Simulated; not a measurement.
Start of a relaxation of (Al,Ti)N alloy cell AlTi3N4 (rock salt start), prepared with a machine-learned potential:

```
CELL_PARAMETERS angstrom
     -4.21781     4.21784     4.21554
      4.21327    -4.21822     4.21139
      4.21551     4.21592    -4.21592
ATOMIC_POSITIONS crystal
  Ti 0.00455 0.25200 0.74810
  Ti 0.99675 0.49551 0.50127
  Al 0.00354 0.74534 0.24982
  Ti 0.24582 0.00136 0.75222
  Ti 0.00405 0.00083 0.00266
  Ti 0.24813 0.25202 0.49959
  Ti 0.25108 0.49591 0.24778
  Al 0.50193 0.75775 0.75025
  Ti 0.25065 0.74930 0.99881
  Al 0.49763 0.99923 0.50506
  Ti 0.49942 0.25123 0.25176
  Ti 0.75009 0.50158 0.74752
  Ti 0.49831 0.50236 0.00057
  Ti 0.75047 0.74727 0.49745
  Ti 0.75134 0.00067 0.25223
  Al 0.74757 0.24906 0.99493
  N  0.49972 0.75771 0.25854
  N  0.50668 0.00056 0.99332
  N  0.50524 0.24389 0.74996
  N  0.75631 0.49869 0.24220
  N  0.49989 0.50887 0.50819
  N  0.75094 0.75032 0.00067
  N  0.73928 0.00016 0.75039
  N  0.99152 0.24949 0.24168
  N  0.74070 0.24069 0.50042
  N  0.99399 0.49985 0.00557
  N  0.99980 0.74970 0.74994
  N  0.24966 0.99267 0.25752
  N  0.00029 0.99110 0.49118
  N  0.25038 0.25040 0.00012
  N  0.25955 0.50989 0.75001
  N  0.25470 0.75459 0.50030
```

Level of theory: PBE (plane waves to 420 eV, PAW). Spin–orbit coupling is left out; the runs are not spin-polarised. Its k-point mesh 4×4×4, Fermi–Dirac width 0.05 eV.

Held fixed: nothing of the cell; free forces relaxed under 0.03 eV/Å.

### Question
What does it relax into, and how much energy is released?

### Answer
The energy falls by 0.071 eV, and the end has space group P1.

```
CELL_PARAMETERS angstrom
     -4.22474     4.19925     4.22111
      4.21441    -4.20161     4.21314
      4.22343     4.20031    -4.22347
ATOMIC_POSITIONS crystal
  Ti 0.00555 0.25174 0.75072
  Ti 0.99994 0.49882 0.50465
  Al 0.00255 0.74639 0.24905
  Ti 0.24434 0.00280 0.75478
  Ti 0.00588 0.00225 0.00057
  Ti 0.24880 0.25372 0.50312
  Ti 0.25242 0.49322 0.24636
  Al 0.50348 0.75847 0.75108
  Ti 0.24796 0.74561 0.99443
  Al 0.49556 0.99730 0.50356
  Ti 0.49735 0.25062 0.24926
  Ti 0.74983 0.50001 0.74376
  Ti 0.49375 0.49746 0.99827
  Ti 0.75240 0.74819 0.49902
  Ti 0.75105 0.00303 0.25520
  Al 0.74859 0.24996 0.99640
  N  0.49965 0.75736 0.25759
  N  0.50730 0.00030 0.99295
  N  0.50553 0.24363 0.75018
  N  0.75797 0.49987 0.24183
  N  0.50002 0.50962 0.50945
  N  0.75028 0.75033 0.00025
  N  0.73767 0.00037 0.75004
  N  0.99186 0.24943 0.24177
  N  0.74059 0.24045 0.50024
  N  0.99280 0.49970 0.00656
  N  0.99964 0.75016 0.75053
  N  0.24975 0.99179 0.25778
  N  0.99972 0.99026 0.48959
  N  0.24990 0.24996 0.00034
  N  0.26215 0.51163 0.75019
  N  0.25572 0.75557 0.50048
```
